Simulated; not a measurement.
## H-capped diamond nanowire along [111], 38 atoms a period besides the caps

Levels: PBE (plane waves to 420 eV, PAW); r2SCAN (plane waves to 500 eV, PAW); HSE06. Unmarked values and the geometry are of the first. Mesh 1×1×6. No spin polarisation. It repeats along c; a and b span vacuum. An idealised model, cut from the bulk lattice. It keeps the symmetry and period of its start, so it need not be a minimum against all distortions. HSE06 ran on a 1×1×3 mesh and at PBE's edge points. Buckling under compression is shut out by symmetry and the short period.

```
Item                                                                                      Result
---------------------------------------------------------  -------------------------------------
period along the axis (68 atoms)                                                         6.291 Å
largest distance between nuclei across the axis                                           7.88 Å
energy over the bulk C and H2 molecule                     -218 meV per atom other than the caps
PBE gap                                                                     3.65 eV, direct at Γ
electron mass along the axis (PBE)                                                        1.5 mₑ
hole mass along the axis (PBE)                                                           0.35 mₑ
valence and conduction edges under the vacuum level (PBE)                       4.54 and 0.89 eV
r2SCAN gap at this geometry                                                              4.19 eV
HSE06 gap at this geometry                                                               4.49 eV
axial stiffness dF/dε                                                                     322 nN
```

```yaml
crystal:
  lattice:
    - [19.00000, 0.00000, 0.00000]
    - [0.00000, 18.00000, 0.00000]
    - [0.00000, 0.00000, 6.29115]
  atoms:
    - { symbol: C, position: [0.34633, 0.50000, 0.67566] }
    - { symbol: C, position: [0.34740, 0.50000, 0.91861] }
    - { symbol: C, position: [0.38537, 0.43087, 0.00322] }
    - { symbol: C, position: [0.38597, 0.42978, 0.24678] }
    - { symbol: C, position: [0.38537, 0.56913, 0.00322] }
    - { symbol: C, position: [0.38597, 0.57022, 0.24678] }
    - { symbol: C, position: [0.42370, 0.36050, 0.33139] }
    - { symbol: C, position: [0.42316, 0.35953, 0.57434] }
    - { symbol: C, position: [0.42246, 0.50000, 0.33446] }
    - { symbol: C, position: [0.42214, 0.50000, 0.58391] }
    - { symbol: C, position: [0.42370, 0.63950, 0.33139] }
    - { symbol: C, position: [0.42316, 0.64047, 0.57434] }
    - { symbol: C, position: [0.46107, 0.42883, 0.66609] }
    - { symbol: C, position: [0.46123, 0.42911, 0.91554] }
    - { symbol: C, position: [0.46107, 0.57117, 0.66609] }
    - { symbol: C, position: [0.46123, 0.57089, 0.91554] }
    - { symbol: C, position: [0.50060, 0.36065, 0.00322] }
    - { symbol: C, position: [0.49940, 0.36065, 0.24678] }
    - { symbol: C, position: [0.50000, 0.50000, 0.99844] }
    - { symbol: C, position: [0.50000, 0.50000, 0.25156] }
    - { symbol: C, position: [0.50060, 0.63935, 0.00322] }
    - { symbol: C, position: [0.49940, 0.63935, 0.24678] }
    - { symbol: C, position: [0.53877, 0.42911, 0.33446] }
    - { symbol: C, position: [0.53893, 0.42883, 0.58391] }
    - { symbol: C, position: [0.53877, 0.57089, 0.33446] }
    - { symbol: C, position: [0.53893, 0.57117, 0.58391] }
    - { symbol: C, position: [0.57684, 0.35953, 0.67566] }
    - { symbol: C, position: [0.57630, 0.36050, 0.91861] }
    - { symbol: C, position: [0.57786, 0.50000, 0.66609] }
    - { symbol: C, position: [0.57754, 0.50000, 0.91554] }
    - { symbol: C, position: [0.57684, 0.64047, 0.67566] }
    - { symbol: C, position: [0.57630, 0.63950, 0.91861] }
    - { symbol: C, position: [0.61403, 0.42978, 0.00322] }
    - { symbol: C, position: [0.61463, 0.43087, 0.24678] }
    - { symbol: C, position: [0.61403, 0.57022, 0.00322] }
    - { symbol: C, position: [0.61463, 0.56913, 0.24678] }
    - { symbol: C, position: [0.65260, 0.50000, 0.33139] }
    - { symbol: C, position: [0.65367, 0.50000, 0.57434] }
    - { symbol: H, position: [0.31661, 0.54843, 0.61953] }
    - { symbol: H, position: [0.31661, 0.45157, 0.61953] }
    - { symbol: H, position: [0.29272, 0.50000, 0.97852] }
    - { symbol: H, position: [0.35720, 0.38067, 0.94934] }
    - { symbol: H, position: [0.33070, 0.42912, 0.30065] }
    - { symbol: H, position: [0.35720, 0.61933, 0.94934] }
    - { symbol: H, position: [0.33070, 0.57088, 0.30065] }
    - { symbol: H, position: [0.39636, 0.31052, 0.27148] }
    - { symbol: H, position: [0.36857, 0.35658, 0.63047] }
    - { symbol: H, position: [0.44803, 0.30814, 0.63047] }
    - { symbol: H, position: [0.39636, 0.68948, 0.27148] }
    - { symbol: H, position: [0.44803, 0.69186, 0.63047] }
    - { symbol: H, position: [0.36857, 0.64342, 0.63047] }
    - { symbol: H, position: [0.47350, 0.30979, 0.94935] }
    - { symbol: H, position: [0.52650, 0.30979, 0.30065] }
    - { symbol: H, position: [0.47350, 0.69021, 0.94935] }
    - { symbol: H, position: [0.52650, 0.69021, 0.30065] }
    - { symbol: H, position: [0.55197, 0.30814, 0.61953] }
    - { symbol: H, position: [0.63143, 0.35658, 0.61953] }
    - { symbol: H, position: [0.60364, 0.31052, 0.97852] }
    - { symbol: H, position: [0.55197, 0.69186, 0.61953] }
    - { symbol: H, position: [0.63143, 0.64342, 0.61953] }
    - { symbol: H, position: [0.60364, 0.68948, 0.97852] }
    - { symbol: H, position: [0.66930, 0.42912, 0.94935] }
    - { symbol: H, position: [0.64280, 0.38067, 0.30066] }
    - { symbol: H, position: [0.66930, 0.57088, 0.94935] }
    - { symbol: H, position: [0.64280, 0.61933, 0.30066] }
    - { symbol: H, position: [0.70728, 0.50000, 0.27148] }
    - { symbol: H, position: [0.68339, 0.54843, 0.63047] }
    - { symbol: H, position: [0.68339, 0.45157, 0.63047] }
```
